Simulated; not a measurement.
The parent structure is AlNi₃ in the Cu3Au type structure (space group Pm-3m, No. 221; a = 3.567 Å; weakly magnetic (sensitive to the mesh); relaxed with 0.1 eV smearing). Axes: x, y, z lie along the cube axes.

Computed with plane-wave PAW DFT at the PBE level (unnamed code 420 eV), scalar-relativistic without spin-orbit coupling.

Before the change:

```
Item       Result
--------  -------
Pressure  0.0 GPa
```

Modification: tensor shear ε_yz = −2.11 % (engineering shear γ = -0.0422); the atoms relax in the strained cell.

Question: Estimate the effect on the energy relative to the base.

Answer: The energy rises by 8.1 meV/atom.

Question: What does the calculation give for the pressure after the change?

Answer: The pressure (mean of the normal stresses, compression positive) goes from zero to 0.4 GPa.

Other magnetic orders, which the real material may have, were not ruled out. Stability against distortions was not tested.
